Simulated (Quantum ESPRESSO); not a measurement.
Quantum ESPRESSO 7.5, DFT, PBE, plane waves, PseudoDojo 0.5 standard norm-conserving PBE (local tails restored to the Coulomb form): wurtzite GaN, 4 atoms. Basis and mesh were picked for this test and aren't claimed converged.

```json
{
  "cell": "3.19, 3.19, 5.18 Å; 90, 90, 120°",
  "task": "scf",
  "ecutwfc": "84 Ry",
  "ecutrho": "336 Ry",
  "occupations": "fixed",
  "conv_thr": "4e-09 Ry",
  "tprnfor": "true",
  "tstress": "false",
  "diagonalization": "david (default)",
  "mixing_mode": "plain (default)",
  "mixing_beta": "0.7 (default)",
  "mixing_ndim": "8 (default)",
  "k-points computed (base settings)": "76",
  "bands (base settings)": "18",
  "electrons (base settings)": "36",
  "G-vectors of the density (base settings)": "32199",
  "FFT grid (base settings)": "36×36×60",
  "symmetry operations (base settings)": "12"
}
```

It runs on a single node (Intel Xeon 6 (Granite Rapids), 96 cores on 1 socket, 2 hardware threads a core, 3 L3 cache groups, 3 NUMA nodes).

Each time is the median wall time of two to five repeats, run one at a time on the otherwise empty machine; start-up is included. Unless noted, each process is bound to its own block of adjacent cores. The build: conda-forge: Open MPI 5.0, OpenMP, OpenBLAS 0.3.34 (pthreads), FFTW, ScaLAPACK, ELPA; another build can shift the numbers. Scratch files lie in a memory file system.

First run (96 ranks, k_points = 12×12×6, -nk 16, nosym = false (default), noinv = false (default)):

```
     init_run     :      0.23s CPU      0.25s WALL (       1 calls)
     electrons    :      1.44s CPU      1.93s WALL (       1 calls)
     forces       :      0.01s CPU      0.01s WALL (       1 calls)

     Called by init_run:
     wfcinit      :      0.02s CPU      0.03s WALL (       1 calls)
     potinit      :      0.01s CPU      0.01s WALL (       1 calls)
     hinit0       :      0.19s CPU      0.19s WALL (       1 calls)

     Called by electrons:
     c_bands      :      1.14s CPU      1.53s WALL (      24 calls)
     sum_band     :      0.19s CPU      0.27s WALL (      24 calls)
     v_of_rho     :      0.06s CPU      0.08s WALL (      25 calls)
     mix_rho      :      0.01s CPU      0.02s WALL (      24 calls)

     Called by c_bands:
     init_us_2    :      0.03s CPU      0.04s WALL (     250 calls)
     cegterg      :      0.98s CPU      1.36s WALL (     120 calls)

     Called by *egterg:
     cdiaghg      :      0.09s CPU      0.10s WALL (     409 calls)
     h_psi        :      0.81s CPU      1.17s WALL (     414 calls)
     g_psi        :      0.01s CPU      0.01s WALL (     289 calls)

     Called by h_psi:
     h_psi:calbec :      0.03s CPU      0.05s WALL (     414 calls)
     vloc_psi     :      0.75s CPU      1.09s WALL (     414 calls)
     add_vuspsi   :      0.02s CPU      0.03s WALL (     414 calls)

     General routines
     calbec       :      0.04s CPU      0.05s WALL (     434 calls)
     fft          :      0.18s CPU      0.19s WALL (     260 calls)
     ffts         :      0.00s CPU      0.00s WALL (      24 calls)
     fftw         :      0.83s CPU      1.22s WALL (   13224 calls)

     Parallel routines

     PWSCF        :      1.73s CPU      2.24s WALL
```

Second run:

```
     init_run     :      0.20s CPU      0.20s WALL (       1 calls)
     electrons    :      0.46s CPU      0.51s WALL (       1 calls)
     forces       :      0.00s CPU      0.01s WALL (       1 calls)

     Called by init_run:
     wfcinit      :      0.01s CPU      0.01s WALL (       1 calls)
     potinit      :      0.01s CPU      0.01s WALL (       1 calls)
     hinit0       :      0.17s CPU      0.17s WALL (       1 calls)

     Called by electrons:
     c_bands      :      0.33s CPU      0.34s WALL (      27 calls)
     sum_band     :      0.07s CPU      0.07s WALL (      27 calls)
     v_of_rho     :      0.04s CPU      0.06s WALL (      28 calls)
     mix_rho      :      0.01s CPU      0.01s WALL (      27 calls)

     Called by c_bands:
     init_us_2    :      0.01s CPU      0.01s WALL (     112 calls)
     cegterg      :      0.28s CPU      0.29s WALL (      54 calls)

     Called by *egterg:
     cdiaghg      :      0.04s CPU      0.04s WALL (     169 calls)
     h_psi        :      0.22s CPU      0.23s WALL (     171 calls)
     g_psi        :      0.00s CPU      0.00s WALL (     115 calls)

     Called by h_psi:
     h_psi:calbec :      0.01s CPU      0.02s WALL (     171 calls)
     vloc_psi     :      0.20s CPU      0.21s WALL (     171 calls)
     add_vuspsi   :      0.01s CPU      0.01s WALL (     171 calls)

     General routines
     calbec       :      0.01s CPU      0.02s WALL (     179 calls)
     fft          :      0.19s CPU      0.20s WALL (     290 calls)
     ffts         :      0.00s CPU      0.01s WALL (      27 calls)
     fftw         :      0.22s CPU      0.23s WALL (    5680 calls)

     Parallel routines

     PWSCF        :      0.70s CPU      0.77s WALL
```

Task: Both blocks come from the same system on the same machine. Which change was made from the first run to the second?
A) -nk 96, nosym = true, noinv = true
B) k_points = 6×6×3, -nk 8
C) k_points = 9×9×4, -nk 12
D) nosym = true

Result: B, k_points = 6×6×3, -nk 8. Most of the time saved is in FFTs of H·ψ (vloc_psi): 1.1 s to 0.21 s. The other changes gave 2.4 s (k_points = 9×9×4, -nk 12), 16 s (-nk 96, nosym = true, noinv = true), 13 s (nosym = true), against 1.6 s here and 3.1 s at first.
